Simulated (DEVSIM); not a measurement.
Structure: abrupt In0.49Ga0.51P p-n junction, at 300 K.

```csv
layer (left to right),material,thickness (μm),Nd (cm⁻³),Na (cm⁻³),τn (s),τp (s)
1,In0.49Ga0.51P,5.80,-,8.5e15,1.7e-8,1.7e-8
2,In0.49Ga0.51P,2.10,1e16,-,1.7e-8,1.7e-8
```

Left contact: ohmic. Right contact: ohmic. Voltage is applied to the left contact. Recombination: SRH at mid-gap, Auger. Mobility is constant in doping.

This is a model device: material constants are rounded textbook-type values typed into the input, and sizes, dopings and lifetimes were drawn at random. Values at 300 K.

```csv
parameter,In0.49Ga0.51P
gap (eV),1.89
affinity (eV),4
permittivity,11.8
Nc (cm⁻³),9e17
Nv (cm⁻³),1.3e19
μn (cm²/Vs),1500
μp (cm²/Vs),80
Cn (cm⁶/s),3e-30
Cp (cm⁶/s),3e-30
```

Simulated with DEVSIM: 1D drift-diffusion, Boltzmann statistics, complete ionisation; no tunnelling, impact ionisation, image-force lowering or self-heating.

The thickness of layer 2 was swept, all else fixed.

```
thickness of layer 2 (μm)  dark forward voltage at 1 A/cm² (V)  dark forward voltage at 100 A/cm² (V)
-------------------------  -----------------------------------  -------------------------------------
0.42                                                     1.447                                  1.650
0.73                                                     1.452                                  1.641
1.3                                                      1.455                                  1.635
2.1                                                      1.456                                  1.635
3.6                                                      1.457                                  1.638
6.3                                                      1.457                                  1.647
10                                                       1.457                                    ___
```

Task: What belongs in the gaps?

Result: 
- 10, dark forward voltage at 100 A/cm² (V): 1.663
